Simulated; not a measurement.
Rock-salt LuN was calculated with r²SCAN (plane waves, PAW).

Numerical settings: plane-wave cutoff 560 eV, 20×20×20 k mesh, Fermi–Dirac smearing 0.05 eV, scalar-relativistic PAW data made under PBE.

Cell (relaxed at this level):

```yaml
crystal:
  lattice:
    - [0.00000, 2.36857, 2.36857]
    - [2.36857, 0.00000, 2.36857]
    - [2.36857, 2.36857, 0.00000]
  atoms:
    - { symbol: Lu, position: [0.00000, 0.00000, 0.00000] }
    - { symbol: N, position: [0.50000, 0.50000, 0.50000] }
```

Q: Estimate the band gap, smallest direct gap on the k points sampled and Γ–Γ gap that the calculation returns.

A: 
- band gap = 0.20 eV
- smallest direct gap on the k points sampled = 0.89 eV
- Γ–Γ gap = 3.55 eV

Spin–orbit coupling is not included; it can close the smallest gap of 0.20 eV.

The computed numbers hold no vibrational or temperature effects.

Computing time: very roughly 50 core-seconds.
